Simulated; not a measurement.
A free zigzag chain of Re atoms, off equilibrium:

```xyz
2
Lattice="12.5000 0.0000 0.0000 0.0000 11.0000 0.0000 0.0000 0.0000 3.7400" Properties=species:S:1:pos:R:3 pbc="T T T"
Re     5.6450     5.5000     0.0000
Re     6.8550     5.5000     1.8700
```
Starting moments (μB, in the order of the record's atoms Re Re): 2.0 2.0.

The numbers are results of PBE (plane waves to 420 eV, PAW), not measurements. Mesh 1×1×82. Collinear spin, started with parallel moments. Isolated but for its images some 11 Å away. A hypothetical model. Values not marked SOC lack spin–orbit coupling. Fermi–Dirac width 0.02 eV.

Question: What forces act on the atoms (eV/Å, in the order given)?

Answer: 
| atom | Fx | Fy | Fz |
|---|---|---|---|
| Re1 | -4.258 | 0.000 | 0.000 |
| Re2 | 4.258 | 0.000 | 0.000 |
